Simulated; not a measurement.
Subject: the strain energy of SiO2, cell A over cell B. The value is E(A) − E(B), in meV per atom.

A: SiO2 (P4₁2₁2), 12 atoms in the cell, strained: lattice held at the given values, k-point mesh 6×6×4 on the run's own vectors.
```
O2Si
1.0
    4.99265     0.00000     0.00000
    0.00000     4.99265     0.00000
    0.00000     0.00000     7.28063
Si O
4 8
Direct
  0.70407   0.70407   0.50000
  0.79593   0.20407   0.75000
  0.29593   0.29593   0.00000
  0.20407   0.79593   0.25000
  0.90017   0.75935   0.32584
  0.74065   0.40017   0.57584
  0.09983   0.24065   0.82584
  0.25935   0.59983   0.07584
  0.40017   0.74065   0.42416
  0.24065   0.09983   0.17416
  0.59983   0.25935   0.92416
  0.75935   0.90017   0.67416
```

B: SiO2 (P4₁2₁2), 12 atoms in the cell, strained: lattice held at the given values, k-point mesh 6×6×4 on the run's own vectors.
```yaml
crystal:
  lattice:
    - [4.99265, 0.00000, 0.00000]
    - [0.00000, 4.99265, 0.00000]
    - [0.00000, 0.00000, 6.93393]
  atoms:
    - { symbol: Si, position: [0.69606, 0.69606, 0.50000] }
    - { symbol: Si, position: [0.80394, 0.19606, 0.75000] }
    - { symbol: Si, position: [0.30394, 0.30394, 0.00000] }
    - { symbol: Si, position: [0.19606, 0.80394, 0.25000] }
    - { symbol: O, position: [0.88633, 0.76287, 0.31587] }
    - { symbol: O, position: [0.73713, 0.38633, 0.56587] }
    - { symbol: O, position: [0.11367, 0.23713, 0.81587] }
    - { symbol: O, position: [0.26287, 0.61367, 0.06587] }
    - { symbol: O, position: [0.38633, 0.73713, 0.43413] }
    - { symbol: O, position: [0.23713, 0.11367, 0.18413] }
    - { symbol: O, position: [0.61367, 0.26287, 0.93413] }
    - { symbol: O, position: [0.76287, 0.88633, 0.68413] }
```

Plane-wave PAW calculations with the program, its PAW set soft_1, cutoff 420 eV, 500 eV for r2SCAN. The structures are at rest with PBE, within the held lattices; other levels are single points on them. HSE06 runs on coarser k-point meshes, mended by the PBE difference between the two meshes. Neutral cells; Fermi-Dirac smearing of at most 0.05 eV in the solids, energies taken to zero width. The lattices are those relaxed with PBE or held as stated, so at other levels the solids can be strained, which adds to the spread. A dispersion term (D3(BJ), or D4 for r2SCAN) was computed beside these levels and is taken off wherever the name lacks it. Nuclei at rest; no vibrational terms. Cells are local rest points, mostly with their start's symmetry.

Levels: PBE, PBE+D3(BJ), LDA, r2SCAN, HSE06, HSE06+D3(BJ).

### Question
Say for each level which of the two is the more stable.

### Answer
too close to call: PBE (1), HSE06 (2); SiO2 (P4₁2₁2) (B): PBE+D3(BJ) (8), LDA (6), r2SCAN (6), HSE06+D3(BJ) (9) (values in meV/atom; within 2 meV/atom of zero counts as too close to call). The levels span 8 meV/atom, from PBE (1) to HSE06+D3(BJ) (9).
